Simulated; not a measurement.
```xyz
24
Lattice="17.5000 0.0000 0.0000 0.0000 18.5000 0.0000 0.0000 0.0000 5.7801" Properties=species:S:1:pos:R:3 pbc="T T T"
In     6.8672     8.1630    -0.0158
N      7.0639     8.2765     2.1707
In     6.8672    10.3370     2.8742
N      7.0639    10.2235     5.0607
In     8.7500     7.0759     2.8742
N      8.7500     7.3030     5.0607
In     8.7500    11.4241    -0.0158
N      8.7500    11.1970     2.1707
In    10.6328     8.1630    -0.0158
N     10.4361     8.2765     2.1707
In    10.6328    10.3370     2.8742
N     10.4361    10.2235     5.0607
H      5.4310     7.3338     5.2265
H      6.2240     7.7916     2.5127
H      5.4310    11.1662     2.3365
H      6.2240    10.7084     5.4028
H      8.7500     5.4176     2.3364
H      8.7500     6.3332     5.4028
H      8.7500    13.0824     5.2265
H      8.7500    12.1668     2.5127
H     12.0690     7.3338     5.2265
H     11.2760     7.7916     2.5127
H     12.0690    11.1662     2.3365
H     11.2760    10.7084     5.4028
```

All values below come from PBE (plane waves to 420 eV, PAW). Mesh 1×1×6. No spin polarisation. Isolated but for its images some 11 Å away. An idealised model, cut from the bulk lattice. It keeps the symmetry and period of its start, so it need not be a minimum against all distortions. Values not marked SOC lack spin–orbit coupling.

Tabulate the two highest filled and two lowest empty levels along the axis, from the valence top.


```json
[
 {"k (2π/c)": "0.000", "v2 (eV)": "0.00", "v1 (eV)": "0.00", "c1 (eV)": "3.91", "c2 (eV)": "5.05"},
 {"k (2π/c)": "0.042", "v2 (eV)": "0.00", "v1 (eV)": "0.00", "c1 (eV)": "3.92", "c2 (eV)": "5.03"},
 {"k (2π/c)": "0.083", "v2 (eV)": "-0.01", "v1 (eV)": "-0.01", "c1 (eV)": "3.92", "c2 (eV)": "4.97"},
 {"k (2π/c)": "0.125", "v2 (eV)": "-0.02", "v1 (eV)": "-0.02", "c1 (eV)": "3.93", "c2 (eV)": "4.88"},
 {"k (2π/c)": "0.167", "v2 (eV)": "-0.03", "v1 (eV)": "-0.03", "c1 (eV)": "3.94", "c2 (eV)": "4.78"},
 {"k (2π/c)": "0.208", "v2 (eV)": "-0.04", "v1 (eV)": "-0.04", "c1 (eV)": "3.97", "c2 (eV)": "4.67"},
 {"k (2π/c)": "0.250", "v2 (eV)": "-0.06", "v1 (eV)": "-0.06", "c1 (eV)": "4.01", "c2 (eV)": "4.56"},
 {"k (2π/c)": "0.292", "v2 (eV)": "-0.08", "v1 (eV)": "-0.08", "c1 (eV)": "4.07", "c2 (eV)": "4.48"},
 {"k (2π/c)": "0.333", "v2 (eV)": "-0.11", "v1 (eV)": "-0.11", "c1 (eV)": "4.14", "c2 (eV)": "4.41"},
 {"k (2π/c)": "0.375", "v2 (eV)": "-0.15", "v1 (eV)": "-0.15", "c1 (eV)": "4.24", "c2 (eV)": "4.38"},
 {"k (2π/c)": "0.417", "v2 (eV)": "-0.21", "v1 (eV)": "-0.21", "c1 (eV)": "4.34", "c2 (eV)": "4.37"},
 {"k (2π/c)": "0.458", "v2 (eV)": "-0.28", "v1 (eV)": "-0.28", "c1 (eV)": "4.40", "c2 (eV)": "4.40"},
 {"k (2π/c)": "0.500", "v2 (eV)": "-0.36", "v1 (eV)": "-0.36", "c1 (eV)": "4.46", "c2 (eV)": "4.46"}
]
```
